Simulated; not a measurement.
Start of a relaxation of (NaI)6/(KCl)6 rock salt (001) superlattice on NaI:

```xyz
24
Lattice="4.6174 0.0000 0.0000 0.0000 4.6174 0.0000 0.0000 0.0000 38.4150" Properties=species:S:1:pos:R:3 pbc="T T T"
Na     0.0000     0.0000     0.0000
I      2.3087     2.3087     0.0000
Na     2.3087     2.3087     3.2650
I      0.0000     0.0000     3.2650
Na     0.0000     0.0000     6.5300
I      2.3087     2.3087     6.5300
Na     2.3087     2.3087     9.7950
I      0.0000     0.0000     9.7950
Na     0.0000     0.0000    13.0600
I      2.3087     2.3087    13.0600
Na     2.3087     2.3087    16.3250
I      0.0000     0.0000    16.3250
K      0.0000     0.0000    19.5263
Cl     2.3087     2.3087    19.5263
K      2.3087     2.3087    22.6638
Cl     0.0000     0.0000    22.6638
K      0.0000     0.0000    25.8012
Cl     2.3087     2.3087    25.8012
K      2.3087     2.3087    28.9387
Cl     0.0000     0.0000    28.9387
K      0.0000     0.0000    32.0763
Cl     2.3087     2.3087    32.0763
K      2.3087     2.3087    35.2137
Cl     0.0000     0.0000    35.2137
```

Computed with PBE (plane waves to 420 eV, PAW). No spin–orbit coupling. Its k-point mesh 5×5×1, Fermi–Dirac width 0.01 eV.

Held fixed: cell quantities a, b, angles; free forces relaxed under 0.02 eV/Å.

Problem. What does it relax into, and how much energy is released?

Solution. The energy falls by 0.121 eV, and the end has space group P4/nmm, which the start had and the run cannot lower.

```xyz
24
Lattice="4.6174 0.0000 0.0000 0.0000 4.6174 0.0000 0.0000 0.0000 38.6853" Properties=species:S:1:pos:R:3 pbc="T T T"
Na     0.0000     0.0000    -0.0900
I      2.3087     2.3087     0.1303
Na     2.3087     2.3087     3.3717
I      0.0000     0.0000     3.2974
Na     0.0000     0.0000     6.5644
I      2.3087     2.3087     6.6012
Na     2.3087     2.3087     9.8754
I      0.0000     0.0000     9.8386
Na     0.0000     0.0000    13.0682
I      2.3087     2.3087    13.1425
Na     2.3087     2.3087    16.5299
I      0.0000     0.0000    16.3095
K      0.0000     0.0000    19.7067
Cl     2.3087     2.3087    19.5791
K      2.3087     2.3087    22.7925
Cl     0.0000     0.0000    22.8332
K      0.0000     0.0000    25.9873
Cl     2.3087     2.3087    25.9717
K      2.3087     2.3087    29.1378
Cl     0.0000     0.0000    29.1534
K      0.0000     0.0000    32.3326
Cl     2.3087     2.3087    32.2920
K      2.3087     2.3087    35.4185
Cl     0.0000     0.0000    35.5460
```
